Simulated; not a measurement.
Start of a relaxation of fcc Pd (0 0 1) on anatase TiO2 (0 0 1) (film strained to the substrate, started from cuts of the bulks and a machine-learned relaxation; slabs Ti8O16 and Pd12, which can lie off the formulas), prepared with a machine-learned potential:…

```xyz
36
Lattice="3.7988 0.0000 0.0128 0.0000 3.7988 0.0104 1.0540 1.6684 33.3267" Properties=species:S:1:pos:R:3 pbc="T T T"
Ti     2.0146     3.5888     1.9244
Ti     3.8351     3.7827     9.1772
O      1.9346     3.7831     9.5865
O      2.1284     1.7013     2.3352
O      4.0410     3.5527     1.4155
O      1.9210     3.6100     3.8805
Ti     3.8331     1.8860     6.7523
Ti     1.9544     1.7094     4.3183
O      3.8456     1.7172     4.7451
O      3.8333     3.7808     7.1690
O      1.9418     1.8861     6.3132
O      3.8341     1.8798     8.7450
Ti     1.9287     3.7907    11.5894
Ti     3.8380     3.5251    18.8531
O      1.8223     3.4908    19.3551
O      1.9322     1.8816    12.0120
O      3.8306     3.7909    11.1762
O      1.9452     3.7741    13.5951
Ti     3.8337     1.6582    16.4451
Ti     1.9497     1.8750    14.0083
O      3.8426     1.8796    14.4496
O      3.8654     3.5563    16.8957
O      1.9412     1.6637    16.0148
O      3.7388     1.6422    18.4311
Pd     3.5950     2.6224    23.8265
Pd     1.6997     4.5132    23.8271
Pd     1.7422     2.7136    21.5315
Pd     3.6377     4.6029    21.8176
Pd     3.5162     2.5146    28.1184
Pd     1.6177     4.4132    28.1044
Pd     1.6591     2.5433    25.9675
Pd     3.5591     4.4444    25.9672
Pd     3.4095     2.5939    32.2660
Pd     1.5061     4.5003    32.5386
Pd     1.5644     2.5314    30.2440
Pd     3.4695     4.4378    30.2595
```

All values below come from PBE (plane waves to 420 eV, PAW). No spin–orbit coupling; the runs are not spin-polarised. Its k-point mesh 8×8×1, Fermi–Dirac width 0.05 eV.

Held fixed: cell quantities a, b, gamma; free forces relaxed under 0.04 eV/Å.

Question: What does it relax into, and how much energy is released?

Answer: The energy falls by 0.592 eV, and the end has space group P1.

```xyz
36
Lattice="3.7984 -0.0002 0.0547 -0.0001 3.7987 0.0177 1.4242 1.7346 32.5130" Properties=species:S:1:pos:R:3 pbc="T T T"
Ti     2.2313     3.4387     1.6753
Ti     4.0184     3.4006     8.9651
O      2.1132     3.3997     9.3610
O      2.2040     1.5346     2.0916
O      4.1215     3.4330     1.2674
O      2.2102     3.4304     3.6416
Ti     4.0597     1.5118     6.5304
Ti     2.1915     1.5292     4.0712
O      4.0878     1.5263     4.5255
O      4.0519     3.4105     6.9604
O      2.1655     1.5154     6.0765
O      4.0254     1.5040     8.5321
Ti     2.0845     3.3861    11.3635
Ti     3.8682     3.3561    18.6539
O      1.9766     3.3457    19.0620
O      2.0772     1.4870    11.7790
O      3.9893     3.3900    10.9678
O      2.0497     3.3784    13.3683
Ti     3.9099     1.4696    16.2398
Ti     2.0423     1.4756    13.7804
O      3.9361     1.4752    14.2345
O      3.8924     3.3664    16.6875
O      2.0140     1.4706    15.7856
O      3.8934     1.4559    18.2197
Pd     3.8048     3.2569    23.2851
Pd     1.9053     5.1576    23.2726
Pd     1.9363     3.2573    21.1299
Pd     3.8345     5.1565    21.2588
Pd     3.7425     3.2403    27.4735
Pd     1.8438     5.1394    27.4250
Pd     1.8743     3.2497    25.3618
Pd     3.7739     5.1496    25.3680
Pd     3.6827     3.2094    31.5824
Pd     1.7824     5.1080    31.6565
Pd     1.8130     3.2288    29.5141
Pd     3.7120     5.1270    29.5564
```
